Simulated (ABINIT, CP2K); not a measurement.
An ABINIT input for a self-consistent single point of Pt3Ti (P1, 4 atoms in the cell) (DFT, PBE, plane waves, norm-conserving pseudopotentials (PseudoDojo nc-sr-05 PBE standard)):

```
# Pt3Ti, PseudoDojo nc-sr-05 PBE standard
pp_dirpath "./"
pseudos "Ti.upf, Pt.upf"
acell 3.8416000000 3.8416000000 3.8416000000 Angstrom
rprim
         1.0000000000    0.0000000000    0.0000000000
         0.0000000000    1.0000000000    0.0000000000
         0.0000000000    0.0000000000    1.0000000000
natom 4
ntypat 2
znucl 22 78
typat 1 2 2 2
xred
         0.9937020000    0.0137430000    0.0128030000
         0.0102210000    0.4885020000    0.4920370000
         0.4883600000    0.0102460000    0.4928190000
         0.5077170000    0.4875090000    0.0023410000
ecut 42
occopt 7
tsmear 0.1 eV
nband 42
kptopt 1
ngkpt 5 5 5
nshiftk 1
shiftk 0 0 0
nstep 80
tolvrs 1.0e-11
prtwf 0
prtden 0
enunit 1
```

**Question.** Translate this input to CP2K.

**Answer.** This is the input that was run; spellings and numerical settings could be chosen otherwise.

```
&GLOBAL
  PROJECT calc
  RUN_TYPE ENERGY_FORCE
  PRINT_LEVEL LOW
&END GLOBAL
&FORCE_EVAL
  METHOD Quickstep
  STRESS_TENSOR ANALYTICAL
  &DFT
    BASIS_SET_FILE_NAME BASIS_MOLOPT
    POTENTIAL_FILE_NAME GTH_POTENTIALS
    &QS
      METHOD GPW
      EPS_DEFAULT 1E-10
    &END QS
    &MGRID
      CUTOFF 600
      REL_CUTOFF 40
      NGRIDS 5
    &END MGRID
    &SCF
      SCF_GUESS ATOMIC
      EPS_SCF 1E-6
      MAX_SCF 100
      ADDED_MOS 11
      &DIAGONALIZATION
        ALGORITHM STANDARD
      &END DIAGONALIZATION
      &MIXING
        METHOD BROYDEN_MIXING
        ALPHA 0.3
        NBUFFER 12
        BETA 1
      &END MIXING
      &SMEAR ON
        METHOD GAUSSIAN
        SIGMA [eV] 0.1
      &END SMEAR
    &END SCF
    &KPOINTS
      SCHEME MONKHORST-PACK 5 5 5
    &END KPOINTS
    &XC
      &XC_FUNCTIONAL PBE
      &END XC_FUNCTIONAL
    &END XC
    &PRINT
      &MO
        EIGENVALUES T
        OCCUPATION_NUMBERS T
        NDIGITS 8
        FILENAME mo
        &EACH
          QS_SCF 0
        &END EACH
        ADD_LAST NUMERIC
      &END MO
      &MULLIKEN OFF
      &END MULLIKEN
    &END PRINT
  &END DFT
  &SUBSYS
    &CELL
      A 3.84160000 0.00000000 0.00000000
      B 0.00000000 3.84160000 0.00000000
      C 0.00000000 0.00000000 3.84160000
      PERIODIC XYZ
    &END CELL
    &COORD
      SCALED
      Ti      -0.00629800     0.01374300     0.01280300
      Pt       0.01022100     0.48850200     0.49203700
      Pt       0.48836000     0.01024600     0.49281900
      Pt       0.50771700     0.48750900     0.00234100
    &END COORD
    &KIND Ti
      BASIS_SET DZVP-MOLOPT-SR-GTH
      POTENTIAL GTH-PBE-q12
    &END KIND
    &KIND Pt
      BASIS_SET DZVP-MOLOPT-SR-GTH
      POTENTIAL GTH-PBE-q18
    &END KIND
  &END SUBSYS
  &PRINT
    &FORCES ON
    &END FORCES
    &STRESS_TENSOR ON
    &END STRESS_TENSOR
  &END PRINT
&END FORCE_EVAL
```

Basis, cutoffs, solver keys and any potentials are the target program's own. This input uses DFT PBE, GPW, DZVP-MOLOPT-SR-GTH basis, GTH-PBE potentials (GTH_POTENTIALS).

The starting cell has typed, rounded lattice constants, without a prior relaxation at this level. Its atoms were displaced at random from the sites of space group no. 221. For this run, on top of that: lattice scaled by 0.98.
